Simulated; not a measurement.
# (ZnSe)15/(ZnTe)3 zinc blende (110) superlattice on InP

A (110) superlattice of 15 layers of ZnSe and 3 of ZnTe (both in the zinc blende type), in-plane lattice that of InP; the cell holds Zn18Se15Te3.

These are PBE (plane waves to 420 eV, PAW) values and carry that method's errors. No spin–orbit coupling; with elements this heavy it can move edges by tenths of an eV. Its k-point mesh 6×4×1, Fermi–Dirac width 0.01 eV.

The period is 36.40 Å and the in-plane lattice vector is 4.215 Å. The PBE gap of the superlattice over the mesh and listed points off it is 0.32 eV.

```yaml
crystal:
  lattice:
    - [4.21475, 0.00000, 0.00000]
    - [0.00000, 5.95575, 0.00000]
    - [0.00000, 0.00000, 36.39735]
  atoms:
    - { symbol: Zn, position: [0.00000, 0.01095, 0.00098] }
    - { symbol: Se, position: [0.50000, 0.24628, 0.99999] }
    - { symbol: Zn, position: [0.50000, 0.50802, 0.05392] }
    - { symbol: Se, position: [0.00000, 0.74840, 0.05451] }
    - { symbol: Zn, position: [0.00000, 0.00684, 0.10879] }
    - { symbol: Se, position: [0.50000, 0.24898, 0.10835] }
    - { symbol: Zn, position: [0.50000, 0.50607, 0.16283] }
    - { symbol: Se, position: [0.00000, 0.74839, 0.16301] }
    - { symbol: Zn, position: [0.00000, 0.00601, 0.21736] }
    - { symbol: Se, position: [0.50000, 0.24830, 0.21724] }
    - { symbol: Zn, position: [0.50000, 0.50581, 0.27164] }
    - { symbol: Se, position: [0.00000, 0.74808, 0.27168] }
    - { symbol: Zn, position: [0.00000, 0.00575, 0.32604] }
    - { symbol: Se, position: [0.50000, 0.24804, 0.32602] }
    - { symbol: Zn, position: [0.50000, 0.50569, 0.38040] }
    - { symbol: Se, position: [0.00000, 0.74798, 0.38040] }
    - { symbol: Zn, position: [0.00000, 0.00575, 0.43476] }
    - { symbol: Se, position: [0.50000, 0.24804, 0.43478] }
    - { symbol: Zn, position: [0.50000, 0.50581, 0.48916] }
    - { symbol: Se, position: [0.00000, 0.74808, 0.48912] }
    - { symbol: Zn, position: [0.00000, 0.00601, 0.54344] }
    - { symbol: Se, position: [0.50000, 0.24830, 0.54356] }
    - { symbol: Zn, position: [0.50000, 0.50607, 0.59796] }
    - { symbol: Se, position: [0.00000, 0.74839, 0.59779] }
    - { symbol: Zn, position: [0.00000, 0.00684, 0.65201] }
    - { symbol: Se, position: [0.50000, 0.24898, 0.65245] }
    - { symbol: Zn, position: [0.50000, 0.50802, 0.70688] }
    - { symbol: Se, position: [0.00000, 0.74840, 0.70629] }
    - { symbol: Zn, position: [0.00000, 0.01095, 0.75982] }
    - { symbol: Se, position: [0.50000, 0.24628, 0.76081] }
    - { symbol: Zn, position: [0.50000, 0.47902, 0.81772] }
    - { symbol: Te, position: [0.00000, 0.74529, 0.81870] }
    - { symbol: Zn, position: [0.00000, 0.98070, 0.88040] }
    - { symbol: Te, position: [0.50000, 0.24518, 0.88040] }
    - { symbol: Zn, position: [0.50000, 0.47902, 0.94308] }
    - { symbol: Te, position: [0.00000, 0.74529, 0.94210] }
```
